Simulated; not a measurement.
Start of a relaxation of wurtzite GaN, (10-10) cell, strained to GaN -2.0% (held in plane at the lattice of GaN strained by -2 %):

```
CELL_PARAMETERS angstrom
      3.15377     0.00000     0.00000
      0.00000     5.13885     0.00000
      0.00000     0.00000     5.65194
ATOMIC_POSITIONS crystal
  Ga 0.00000 0.00000 0.00000
  N  0.00000 0.37600 0.00000
  Ga 0.50000 0.50000 0.16667
  N  0.50000 0.87600 0.16667
  Ga 0.50000 0.00000 0.50000
  N  0.50000 0.37600 0.50000
  Ga 0.00000 0.50000 0.66667
  N  0.00000 0.87600 0.66667
```

All values below come from PBE (plane waves to 420 eV, PAW). No spin–orbit coupling. Its k-point mesh 10×6×6, Fermi–Dirac width 0.01 eV.

Held fixed: cell quantities a, b, angles; free forces relaxed under 0.01 eV/Å.

Task: What does it relax into, and how much energy is released?

Result: The energy falls by 0.022 eV, and the end has space group Cmc2_1, which the start had and the run cannot lower.

```
CELL_PARAMETERS angstrom
      3.15377     0.00000     0.00000
      0.00000     5.13885     0.00000
      0.00000     0.00000     5.64485
ATOMIC_POSITIONS crystal
  Ga 0.00000 0.99825 0.99909
  N  0.00000 0.37775 0.99681
  Ga 0.50000 0.49825 0.16758
  N  0.50000 0.87775 0.16986
  Ga 0.50000 0.99825 0.49909
  N  0.50000 0.37775 0.49681
  Ga 0.00000 0.49825 0.66758
  N  0.00000 0.87775 0.66986
```
